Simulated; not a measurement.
Starting geometry of a relaxation of a model of amorphous carbon (C₈₀), as a machine-learned potential (CHGNet) left it. It is a model cell: composition and starting density were chosen by hand, and all elements were melted together.

```yaml
crystal:
  lattice:
    - [8.91291, 0.00000, 0.00000]
    - [0.00000, 8.91291, 0.00000]
    - [0.00000, 0.00000, 8.91291]
  atoms:
    - { symbol: C, position: [0.08556, 0.57316, 0.06301] }
    - { symbol: C, position: [0.62142, 0.52686, 0.88060] }
    - { symbol: C, position: [0.57998, 0.07030, 0.68872] }
    - { symbol: C, position: [0.31579, 0.73606, 0.03715] }
    - { symbol: C, position: [0.92540, 0.69556, 0.90110] }
    - { symbol: C, position: [0.09753, 0.27507, 0.57118] }
    - { symbol: C, position: [0.89190, 0.96702, 0.75551] }
    - { symbol: C, position: [0.08849, 0.68634, 0.19376] }
    - { symbol: C, position: [0.00367, 0.13918, 0.54664] }
    - { symbol: C, position: [0.32597, 0.46541, 0.67347] }
    - { symbol: C, position: [0.51216, 0.82502, 0.60987] }
    - { symbol: C, position: [0.83006, 0.40434, 0.20886] }
    - { symbol: C, position: [0.91468, 0.38894, 0.33630] }
    - { symbol: C, position: [0.99499, 0.81120, 0.14125] }
    - { symbol: C, position: [0.14239, 0.28328, 0.72003] }
    - { symbol: C, position: [0.70184, 0.46921, 0.75323] }
    - { symbol: C, position: [0.94088, 0.56592, 0.99632] }
    - { symbol: C, position: [0.50417, 0.93072, 0.73588] }
    - { symbol: C, position: [0.66182, 0.20292, 0.30194] }
    - { symbol: C, position: [0.63238, 0.05221, 0.54173] }
    - { symbol: C, position: [0.82875, 0.40555, 0.47575] }
    - { symbol: C, position: [0.25280, 0.73240, 0.19853] }
    - { symbol: C, position: [0.63878, 0.95549, 0.23271] }
    - { symbol: C, position: [0.36510, 0.26121, 0.19079] }
    - { symbol: C, position: [0.26793, 0.48562, 0.52760] }
    - { symbol: C, position: [0.14593, 0.91225, 0.91839] }
    - { symbol: C, position: [0.92559, 0.91424, 0.39626] }
    - { symbol: C, position: [0.21310, 0.24353, 0.16395] }
    - { symbol: C, position: [0.58904, 0.90384, 0.49382] }
    - { symbol: C, position: [0.94392, 0.65819, 0.46329] }
    - { symbol: C, position: [0.96112, 0.09516, 0.70030] }
    - { symbol: C, position: [0.41320, 0.59085, 0.71699] }
    - { symbol: C, position: [0.77309, 0.94495, 0.16345] }
    - { symbol: C, position: [0.57830, 0.85994, 0.34550] }
    - { symbol: C, position: [0.65581, 0.33373, 0.68366] }
    - { symbol: C, position: [0.99380, 0.83783, 0.97133] }
    - { symbol: C, position: [0.94450, 0.13178, 0.09177] }
    - { symbol: C, position: [0.82788, 0.49304, 0.07207] }
    - { symbol: C, position: [0.13189, 0.31448, 0.05334] }
    - { symbol: C, position: [0.34432, 0.61423, 0.46338] }
    - { symbol: C, position: [0.28917, 0.84505, 0.93125] }
    - { symbol: C, position: [0.43197, 0.68499, 0.59414] }
    - { symbol: C, position: [0.87709, 0.94833, 0.91603] }
    - { symbol: C, position: [0.36240, 0.66124, 0.31703] }
    - { symbol: C, position: [0.40031, 0.94282, 0.85003] }
    - { symbol: C, position: [0.72271, 0.30707, 0.54217] }
    - { symbol: C, position: [0.56418, 0.09318, 0.23666] }
    - { symbol: C, position: [0.44131, 0.79848, 0.30608] }
    - { symbol: C, position: [0.48615, 0.59484, 0.86399] }
    - { symbol: C, position: [0.00608, 0.12582, 0.25360] }
    - { symbol: C, position: [0.28763, 0.33383, 0.75332] }
    - { symbol: C, position: [0.05767, 0.45479, 0.35509] }
    - { symbol: C, position: [0.17158, 0.05766, 0.86378] }
    - { symbol: C, position: [0.05882, 0.17437, 0.81857] }
    - { symbol: C, position: [0.55083, 0.21516, 0.74270] }
    - { symbol: C, position: [0.44025, 0.37109, 0.10994] }
    - { symbol: C, position: [0.15877, 0.12048, 0.24376] }
    - { symbol: C, position: [0.69122, 0.33067, 0.22037] }
    - { symbol: C, position: [0.39532, 0.22156, 0.79496] }
    - { symbol: C, position: [0.18822, 0.46305, 0.04107] }
    - { symbol: C, position: [0.40703, 0.61906, 0.00086] }
    - { symbol: C, position: [0.80539, 0.56685, 0.68750] }
    - { symbol: C, position: [0.91832, 0.80871, 0.51322] }
    - { symbol: C, position: [0.14533, 0.39864, 0.47620] }
    - { symbol: C, position: [0.86429, 0.69974, 0.75958] }
    - { symbol: C, position: [0.82929, 0.03122, 0.03890] }
    - { symbol: C, position: [0.96393, 0.06508, 0.40585] }
    - { symbol: C, position: [0.28827, 0.02818, 0.27084] }
    - { symbol: C, position: [0.34731, 0.48226, 0.05171] }
    - { symbol: C, position: [0.02243, 0.22027, 0.98681] }
    - { symbol: C, position: [0.59381, 0.39553, 0.11561] }
    - { symbol: C, position: [0.67642, 0.49401, 0.02288] }
    - { symbol: C, position: [0.89342, 0.86647, 0.23592] }
    - { symbol: C, position: [0.32813, 0.08480, 0.84437] }
    - { symbol: C, position: [0.86423, 0.54148, 0.54466] }
    - { symbol: C, position: [0.31448, 0.88094, 0.25401] }
    - { symbol: C, position: [0.67523, 0.18122, 0.45715] }
    - { symbol: C, position: [0.89007, 0.83016, 0.66999] }
    - { symbol: C, position: [0.03220, 0.61045, 0.33854] }
    - { symbol: C, position: [0.41713, 0.12540, 0.25268] }
```

Calculation: PBE-D3(BJ), scalar-relativistic without spin-orbit coupling (plane waves to 420 eV, PAW). Sampling: one k-point at (1/4, 1/4, 1/4); Fermi-Dirac width 0.05 eV; no spin polarisation. The cell may change its volume, not its shape.

Cut-offs for bonds: C-C 1.76 Å.

Q: What does the relaxation do?

A: The energy falls by 41 meV/atom in 13 steps, and the largest force component goes from 2.64 to 0.006 eV/Å. The calculation finished and met its thresholds. The volume changes by +5.4 %, to 746.3 Å³ (the energy change holds a step of up to some meV/atom where a fresh plane-wave basis is taken at the new cell). Stress components of up to 7.7 GPa stay. Mean coordination at one set of cut-offs (metal atoms count anions alone where O, N, F or Cl are present): C 3.05 to 3.05.

Q: Which 12 atoms move most, and how (Å, apart from the cell's own change and a common shift)?

A: 
| atom | dx | dy | dz |
|---|---|---|---|
| C57 | 0.01 | -0.11 | -0.23 |
| C44 | -0.02 | 0.16 | 0.11 |
| C1 | -0.07 | -0.01 | 0.18 |
| C28 | 0.00 | -0.08 | -0.17 |
| C17 | -0.08 | 0.05 | 0.16 |
| C80 | -0.03 | -0.06 | -0.17 |
| C68 | 0.02 | -0.05 | -0.17 |
| C72 | -0.02 | -0.17 | -0.03 |
| C60 | -0.05 | 0.03 | 0.13 |
| C66 | 0.12 | 0.08 | 0.03 |
| C19 | -0.10 | 0.02 | 0.09 |
| C69 | -0.04 | 0.01 | 0.13 |
